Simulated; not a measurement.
Cell and atoms of liquid or glassy (it is in mid-quench) Si$_{39}$O$_{54}$C$_{12}$: The frame is taken from the quench, at a set temperature of 2392 K (mean kinetic temperature of the ramp that ends there 2682 K), run with the CHGNet potential and a short-range wall. O atoms were pushed apart under 1.9 Å during the dynamics, to hinder bonds among them. The volume is set by the preparation, not predicted. It is a model cell: composition and starting density were chosen by hand, and all elements were melted together. Levels lie close to the Fermi energy in this frame, and no moments were tried. The stretch lasted under a few ps.

```
CELL_PARAMETERS angstrom
     11.46607     0.00000     0.00000
      0.00000    11.46607     0.00000
      0.00000     0.00000    11.46607
ATOMIC_POSITIONS crystal
  Si 0.68768 0.52290 0.54658
  Si 0.77611 0.03226 0.10930
  Si 0.44392 0.03775 0.88811
  Si 0.22419 0.30983 0.26282
  Si 0.18216 0.95912 0.21106
  Si 0.23124 0.13991 0.64826
  Si 0.51636 0.87207 0.10657
  Si 0.10649 0.30112 0.91314
  Si 0.20583 0.68781 0.15850
  Si 0.21651 0.12164 0.08136
  Si 0.87853 0.04011 0.25198
  Si 0.44537 0.93170 0.64734
  Si 0.66137 0.20335 0.60669
  Si 0.68200 0.40625 0.69691
  Si 0.10167 0.34719 0.63791
  Si 0.56704 0.88150 0.40982
  Si 0.91953 0.47599 0.82448
  Si 0.68143 0.68160 0.85021
  Si 0.00605 0.25590 0.17402
  Si 0.78822 0.80315 0.25812
  Si 0.15110 0.56841 0.90024
  Si 0.45487 0.56712 0.12466
  Si 0.85493 0.74109 0.62020
  Si 0.23386 0.04848 0.41520
  Si 0.82717 0.05419 0.77235
  Si 0.26348 0.28364 0.50514
  Si 0.46559 0.03209 0.27489
  Si 0.14326 0.97993 0.83732
  Si 0.68848 0.84501 0.96884
  Si 0.94798 0.77279 0.87902
  Si 0.85706 0.36208 0.02768
  Si 0.61878 0.32158 0.14556
  Si 0.52890 0.27678 0.40877
  Si 0.46483 0.52221 0.72607
  Si 0.53203 0.51427 0.38627
  Si 0.43597 0.25007 0.78094
  Si 0.28535 0.56720 0.38194
  Si 0.82773 0.18469 0.00831
  Si 0.85331 0.64170 0.03599
  O  0.67693 0.79690 0.34046
  O  0.54279 0.21443 0.67571
  O  0.26955 0.68953 0.30052
  O  0.84254 0.68923 0.17142
  O  0.28781 0.04855 0.54995
  O  0.11409 0.85920 0.68915
  O  0.80476 0.87608 0.57142
  O  0.23000 0.18867 0.39137
  O  0.40152 0.52296 0.44528
  O  0.20245 0.82247 0.16375
  O  0.18480 0.62872 0.02635
  O  0.35825 0.00488 0.37645
  O  0.75938 0.11125 0.22297
  O  0.73051 0.10528 0.68017
  O  0.74261 0.98578 0.91172
  O  0.57874 0.60093 0.50461
  O  0.19518 0.42595 0.92486
  O  0.50111 0.72801 0.10646
  O  0.03548 0.45838 0.70825
  O  0.57164 0.58673 0.79494
  O  0.90834 0.48077 0.08289
  O  0.89285 0.15799 0.88564
  O  0.32018 0.19951 0.74338
  O  0.97040 0.38539 0.93800
  O  0.53441 0.97918 0.98093
  O  0.11363 0.01893 0.34337
  O  0.47020 0.19413 0.90079
  O  0.17038 0.40313 0.50487
  O  0.51615 0.55824 0.25393
  O  0.83531 0.79269 0.97899
  O  0.92546 0.97663 0.12470
  O  0.55971 0.95457 0.72566
  O  0.02647 0.68977 0.38279
  O  0.28647 0.22300 0.17476
  O  0.94545 0.16314 0.26870
  O  0.94615 0.01421 0.71335
  O  0.80522 0.41059 0.78445
  O  0.71783 0.58640 0.95388
  O  0.67305 0.21490 0.46282
  O  0.68790 0.34970 0.02018
  O  0.26697 0.44226 0.27137
  O  0.68663 0.00170 0.45693
  O  0.09135 0.35994 0.23484
  O  0.43793 0.40742 0.81157
  O  0.41063 0.29345 0.49459
  O  0.06230 0.84932 0.90267
  O  0.60124 0.38808 0.37811
  O  0.48157 0.18364 0.32222
  O  0.52338 0.43004 0.08666
  O  0.80932 0.60506 0.58516
  O  0.84284 0.72728 0.77078
  O  0.42688 0.96207 0.15992
  O  0.28748 0.65181 0.78414
  O  0.12572 0.01865 0.09256
  C  0.98259 0.76667 0.43100
  C  0.78736 0.96643 0.49458
  C  0.89610 0.84640 0.36877
  C  0.70319 0.88643 0.13035
  C  0.99176 0.61339 0.89332
  C  0.36847 0.71921 0.82033
  C  0.87819 0.95820 0.39516
  C  0.35112 0.83088 0.86586
  C  0.98628 0.77406 0.55379
  C  0.28900 0.92882 0.88582
  C  0.05113 0.81924 0.62887
  C  0.09983 0.22553 0.05479
```

Level of theory: PBE, scalar-relativistic without spin-orbit coupling (plane waves to 420 eV, PAW). Sampling: the zone centre alone; Fermi-Dirac width 0.1 eV; no spin polarisation. One k-point is coarse where levels lie close to the Fermi energy, as here: forces can move by some tenths of an eV/Å on a denser mesh.

Task: What static pressure (without the ions' kinetic part) does the frame have on this sampling and cutoff?

Result: 2.85 GPa

Task: Predict the force on each atom.

Result: 
| atom | Fx | Fy | Fz |
|---|---|---|---|
| Si1 | 3.58 | 1.16 | 0.57 |
| Si2 | -3.74 | -3.67 | -7.11 |
| Si3 | -0.98 | 0.25 | 0.16 |
| Si4 | -1.31 | 1.16 | -0.88 |
| Si5 | 0.50 | -0.41 | -0.49 |
| Si6 | -2.29 | 0.63 | 0.77 |
| Si7 | 4.21 | -1.56 | -1.43 |
| Si8 | 0.25 | 0.48 | 0.92 |
| Si9 | 1.76 | -3.25 | -0.07 |
| Si10 | 2.03 | 3.33 | -1.07 |
| Si11 | 5.12 | 0.67 | 6.80 |
| Si12 | 1.34 | -1.00 | 0.73 |
| Si13 | 2.06 | 2.59 | 0.40 |
| Si14 | 0.64 | -2.55 | 0.25 |
| Si15 | -1.63 | 0.56 | 1.12 |
| Si16 | 1.74 | 0.37 | -0.47 |
| Si17 | 5.01 | 0.85 | -1.01 |
| Si18 | -3.02 | -2.45 | -0.48 |
| Si19 | -0.57 | 0.46 | 0.11 |
| Si20 | 0.52 | -1.10 | -3.82 |
| Si21 | 0.74 | -1.10 | 1.40 |
| Si22 | 0.10 | -1.18 | -0.87 |
| Si23 | -2.95 | -0.53 | 0.48 |
| Si24 | 0.47 | -0.01 | 0.19 |
| Si25 | 1.20 | 0.82 | 3.12 |
| Si26 | 1.07 | -0.02 | 0.75 |
| Si27 | 0.85 | 0.81 | 5.10 |
| Si28 | -1.47 | 0.14 | 0.03 |
| Si29 | 2.18 | 4.18 | -0.41 |
| Si30 | 0.40 | -1.79 | -0.30 |
| Si31 | -1.26 | 2.58 | 2.53 |
| Si32 | -1.85 | 2.30 | -2.19 |
| Si33 | 0.90 | -4.20 | 2.81 |
| Si34 | -0.40 | -1.14 | -0.66 |
| Si35 | -1.12 | 2.88 | 0.13 |
| Si36 | 5.13 | 5.63 | -1.22 |
| Si37 | -2.60 | -1.23 | -1.76 |
| Si38 | 0.46 | -1.96 | -2.24 |
| Si39 | -0.35 | -3.55 | 0.96 |
| O40 | -2.52 | -0.22 | 1.99 |
| O41 | -4.49 | -0.10 | 1.82 |
| O42 | 0.21 | -2.45 | -0.01 |
| O43 | -0.56 | 0.09 | 0.75 |
| O44 | -1.69 | -0.88 | 0.96 |
| O45 | 7.10 | 3.67 | 6.03 |
| O46 | -2.61 | 0.28 | 1.07 |
| O47 | -0.58 | 5.18 | -0.81 |
| O48 | 0.16 | -0.47 | -0.29 |
| O49 | -1.37 | 3.35 | -0.25 |
| O50 | 0.44 | 1.37 | 1.78 |
| O51 | 1.83 | -1.09 | -3.03 |
| O52 | -2.30 | -0.28 | 1.19 |
| O53 | 1.43 | -0.53 | 0.62 |
| O54 | 0.96 | -1.28 | -2.04 |
| O55 | 0.33 | -0.32 | -2.47 |
| O56 | -1.33 | 1.28 | -1.09 |
| O57 | -0.27 | 1.57 | -0.43 |
| O58 | -1.50 | 0.08 | 0.98 |
| O59 | 2.51 | 3.12 | 1.61 |
| O60 | -3.15 | 3.58 | 2.01 |
| O61 | -1.81 | -1.27 | -2.41 |
| O62 | -2.71 | -1.21 | -0.78 |
| O63 | 0.93 | -1.10 | -5.09 |
| O64 | -0.27 | -1.95 | 0.68 |
| O65 | 0.78 | -2.52 | -0.42 |
| O66 | 0.68 | -3.51 | 1.61 |
| O67 | 1.03 | -1.09 | 0.75 |
| O68 | 1.03 | 0.94 | 2.45 |
| O69 | 2.50 | -1.60 | -1.15 |
| O70 | -3.29 | 1.38 | 2.38 |
| O71 | -1.58 | 0.25 | 0.36 |
| O72 | 3.36 | -4.83 | -3.42 |
| O73 | 0.84 | -0.98 | -0.19 |
| O74 | 3.00 | 2.20 | -0.15 |
| O75 | -1.07 | -0.72 | 0.91 |
| O76 | -1.14 | 0.47 | -0.60 |
| O77 | 3.18 | 1.84 | 1.18 |
| O78 | -3.43 | 0.24 | 1.66 |
| O79 | 3.63 | -0.55 | -0.42 |
| O80 | 2.58 | 1.89 | 2.26 |
| O81 | 0.48 | -1.25 | 1.78 |
| O82 | -1.56 | -2.50 | 1.19 |
| O83 | -0.31 | -3.36 | -0.92 |
| O84 | 0.12 | 0.94 | -0.47 |
| O85 | -0.20 | 1.52 | -0.80 |
| O86 | -0.42 | 3.51 | -0.72 |
| O87 | -0.57 | -2.82 | -2.92 |
| O88 | -0.93 | 0.82 | 1.23 |
| O89 | -0.80 | 1.98 | -0.26 |
| O90 | 0.02 | 1.82 | -1.75 |
| O91 | -2.21 | 0.72 | 0.17 |
| O92 | -0.71 | -2.61 | 0.29 |
| O93 | -1.93 | -3.32 | 1.24 |
| C94 | -4.30 | 3.75 | -1.10 |
| C95 | 0.87 | -2.67 | -3.04 |
| C96 | 2.99 | -3.85 | -0.49 |
| C97 | -2.67 | 0.68 | -0.64 |
| C98 | -1.88 | 0.46 | 0.06 |
| C99 | -1.55 | 4.71 | 1.24 |
| C100 | -2.41 | 3.93 | 0.43 |
| C101 | -0.47 | -3.10 | -0.59 |
| C102 | 0.52 | -1.22 | 1.06 |
| C103 | 3.61 | 0.35 | -0.56 |
| C104 | -3.07 | -2.24 | -4.80 |
| C105 | -0.17 | 0.75 | -2.50 |
(forces in eV/Å)
